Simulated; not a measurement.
A run: CdI2 with a change (pressure 5 GPa); the program, r2SCAN+rVV10, PAW, cutoff 500 eV, no SOC.

Input:

Input:
```yaml
crystal:
  lattice:
    - [4.1329197997, 0, 0]
    - [-2.0664598999, 3.5792135383, 0]
    - [0, 0, 6.5268517638]
  atoms:
    - { symbol: Cd, position: [0, 0, 0] }
    - { symbol: I, position: [0.3333333333, 0.6666666667, 0.2644168852] }
    - { symbol: I, position: [0.6666666667, 0.3333333333, 0.7355831148] }
basis: { ecutwfc: 500, ecutrho_ratio: 4, xc_grid: 4, fft_grid_basis: typed }
kpoints: { mp_grid: { grid: [9, 9, 5] } }
hamiltonian:
  xc: r2scan
  dispersion: rvv10
  pseudopotentials: { kind: paw }
scf: { occupations: { method: fermi_dirac, width: 0.05 } }
relax: { f_tol: 0.01, max_steps: 60, cell: { stress_tol: 0.02, p_target: 5.0 } }
output: { forces: true, stress: true }
checkpoint: { write: state.ck, write_every: 1000 }
```

Output (explanatory and most iteration lines left out):

```
Relaxation: its limit of steps is 60 (relax.max_steps)
Pseudopotential: Cd, paw, valence charge 20
Pseudopotential: I, paw, valence charge 17
Crystal: 3 atoms, lattice volume = 96.549 Å³
Basis set: ecut = 500 eV, 2429 PW (Γ), exchange–correlation on 128×128×192 points (64 copies of the dense FFT grid, shifted against one another)
Bands: 33, of which v1, the nominal top of the filled ones, is band 27 counted from 1 (26 counted from 0)
Symmetry: 12 space group operations
Space group: P-3m1 (ITA 164), of the structure as read, at distance tolerance 4.6e-5 Å
k-points: 50 of 405
Functional: x = r2scan, c = r2scan + rvv10(b = 11.95, C = 0.0093); τ floored in thin density (d = 2e-4 eV/Å³)
SCF iter   1: F=—  HF=-23320.247863 eV  |F-HF|=—  |Δ(HF+E_count)|=         —  Δρ=4.34e-3  dr2=1.34e-2  dr2_τ=1.48e-2  ethr=1.77e-3  ⟨swp⟩=7.7  Hψ=7669  notcnv=0  defer=26
SCF iter   2: F=—  HF=-23320.263083 eV  |F-HF|=—  |Δ(HF+E_count)|=   1.52e-2  Δρ=2.41e-3  dr2=3.60e-3  dr2_τ=4.96e-4  ethr=2.49e-5  ⟨swp⟩=2.3  Hψ=3115  notcnv=0  defer=63
SCF 1 converged in 6 iterations: F = -23320.264614 eV  dr2 = 3.55e-8
relax step   1: F+E_penalty+E_count = -23320.26461372 eV  Δ(F+E_penalty+E_count) = +0.000e0 eV  max|allowed force component| = 1.017e-4 eV/Å  Δτ_max = 0.0000 Å  P = +3.000 GPa  Ω = 96.549 Å³  (6 SCF iters, dr2 threshold 1.00e-7 eV, accepted)
[... steps on the carried basis left out ...]
relax step   7: F+E_penalty+E_count = -23320.15838962 eV  Δ(F+E_penalty+E_count) = +1.172e-3 eV  max|allowed force component| = 1.024e-3 eV/Å  Δτ_max = 0.0000 Å  P = +4.994 GPa  Ω = 92.241 Å³  stress off target by 1.70e-2 GPa  SCF on the basis re-selected at this cell (its energy is not comparable with the rows above)  (6 SCF iters)
SCF converged after 6 iterations
Free energy (F): -23320.158390 eV
Internal energy: -23320.158390 eV  (E = F + TS)
E sigma→0 (E₀):  -23320.158390 eV
Fermi energy:    9.570519 eV
--- Forces (eV/Å), atoms counted from 1 ---
  atom   1  Cd     0.00000000    -0.00000000     0.00000000
  atom   2  I      0.00000000    -0.00000000    -0.00102424
  atom   3  I     -0.00000000     0.00000000     0.00102424
--- Stress (GPa, compression-positive) ---
        5.000165      -0.000000      -0.000000
        0.000000       5.000165      -0.000000
       -0.000000      -0.000000       4.983023
  P = ⅓ Tr σ = 4.9945 GPa (49.945 kbar)
--- Relaxed structure (6 steps of the walk, 5 accepted, 1 SCFs on fresh bases) ---
  cell:  # Å, volume = 92.2409 Å³
    - [4.073454841068765, 2.8452076594205916e-11, -1.966402179536662e-33]
    - [-2.0367274205590227, 3.527715373520027, 2.5694119265681075e-34]
    - [-3.1054112240022454e-33, -1.3243665514127228e-33, 6.41899649145386]
  atoms:
    - { symbol: Cd, position: [-8.053584585404553e-36, -1.8683592581274863e-36, -5.147557589468029e-85] }
    - { symbol: I, position: [0.33333333333333337, 0.6666666666666666, 0.26935765621458746] }
    - { symbol: I, position: [0.6666666666666667, 0.33333333333333337, 0.7306423437854127] }
```

Spin-orbit coupling, missing from the scalar runs, can matter with I. Load acts through the strain it causes; cell and atoms are relaxed under it. Stability against distortions was not tested. No other phases were tried under pressure. The cell was made from CdI2 in the CdI2 type structure (space group P-3m1, No. 164; layered, stacked along the Cartesian z axis) by this change: pressure 5 GPa.
